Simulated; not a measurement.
The starting structures come from a database of crystals and need not be the phases stable at ambient conditions.

 Where the default PAW files enter, the runs use the earlier of the program's two default sets.

## Evanescent states of KTlO₂ (R-3m, not sure to be the ambient phase, 4 atoms a cell, 15.8 Å³ an atom) along the normal of (110)

Computed with r2SCAN (plane waves, PAW).

No gap correction and no spin-orbit coupling; mid-gap values are interpolated between computed energies.

Energies count from the valence-band top; κ is the least over a 6×6 mesh across the current.

| E (eV) | κ (1/Å) | where |
|---|---|---|
| 0.04 | 0.070 | off Γ |
| 0.12 | 0.118 | off Γ |
| 0.20 | 0.150 | off Γ |
| 0.28 | 0.175 | off Γ |
| 0.36 | ___ | off Γ |
| 0.44 | ___ | off Γ |
| 0.52 | ___ | Γ |
| 0.60 | ___ | Γ |
| 0.68 | ___ | Γ |
| 0.76 | ___ | Γ |
| 0.84 | ___ | Γ |
| 0.92 | ___ | Γ |
| 1.00 | 0.142 | Γ |
| 1.08 | 0.122 | Γ |
| 1.16 | 0.098 | Γ |
| 1.24 | 0.062 | Γ |

Q: Complete the blanks.

A: 
- 0.36, κ (1/Å): 0.196
- 0.44, κ (1/Å): 0.213
- 0.52, κ (1/Å): 0.211
- 0.60, κ (1/Å): 0.203
- 0.68, κ (1/Å): 0.193
- 0.76, κ (1/Å): 0.183
- 0.84, κ (1/Å): 0.171
- 0.92, κ (1/Å): 0.158
